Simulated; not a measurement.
This concerns the formation energy of FeCo (CsCl type, Pm-3m) from the elements. Reaction: Co (hcp) + Fe (bcc) → FeCo (CsCl type). A negative value means that the right-hand side lies lower. The value is per atom of the solid.

FeCo (CsCl type, Pm-3m), 2 atoms in the cell; spin state with PBE: parallel moments, net moment 4.5 μB a cell, k-point mesh 16×16×16 on the run's own vectors.
```
CELL_PARAMETERS angstrom
      2.84433     0.00000     0.00000
      0.00000     2.84433     0.00000
      0.00000     0.00000     2.84433
ATOMIC_POSITIONS crystal
  Fe 0.00000 0.00000 0.00000
  Co 0.50000 0.50000 0.50000
```

Co (hcp, P6₃/mmc), 2 atoms in the cell; spin state with PBE: parallel moments, net moment 3.2 μB a cell, k-point mesh 30×30×16 on the run's own vectors. Conventional cell: a = b = 2.493 Å, c = 4.037 Å, α = β = 90.00°, γ = 120.00°.

Fe (bcc, Im-3m), 1 atom in the cell; spin state with PBE: net moment 2.2 μB a cell, k-point mesh 30×30×30 on the run's own vectors. Conventional cell: a = 2.8320 Å, b = 2.8320 Å, c = 2.8320 Å, α = 90.00°, β = 90.00°, γ = 90.00°.

All numbers come from an electronic-structure code, plane waves with PAW, the program's default PAW set, cutoff 420 eV. The structures are at rest with PBE. Neutral cells; Fermi-Dirac smearing of at most 0.10 eV in the solids, energies taken to zero width. A dispersion term (D3(BJ), or D4 for r2SCAN) was computed beside these levels and is taken off wherever the name lacks it. Static lattices, no vibrational contributions. No search over spin orders was made beyond those shown. Where moments are parallel, another order may lie lower.

Task: What value does PBE give?

Result: -0.07 eV/atom, for Co (hcp) + Fe (bcc) → FeCo (CsCl type).
